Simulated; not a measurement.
Seebeck coefficient (μV/K, mean over directions) of n-type AlAs (F-43m) against carrier density, the program with r2SCAN with spin-orbit coupling, rigid bands. Computed gap 1.72 eV; densities at which minority carriers matter at this gap, or further valleys turn the trend, are left out. Conductivity mass 0.33 mₑ (harmonic mean over directions), N_c = 1.8e19 cm⁻³ at 300 K.

```csv
electron density,300 K,500 K
1e16 cm⁻³,-854,-922
1e17 cm⁻³,[?],-724
1e18 cm⁻³,-458,-525
3e18 cm⁻³,[?],-431
1e19 cm⁻³,-264,-329
3e19 cm⁻³,-178,-239
1e20 cm⁻³,-100,[?]
3e20 cm⁻³,-53,-86
1e21 cm⁻³,-28,-47
```

Q: Complete the blanks.

A: 
- 1e17 cm⁻³, 300 K: -656
- 3e18 cm⁻³, 300 K: -364
- 1e20 cm⁻³, 500 K: -149

Rigid bands with a gap fixed in temperature, one relaxation time for all states, no polarons or phonon drag, and whether or not such doping can be reached. Geometry: cell and atoms relaxed with PBEsol.
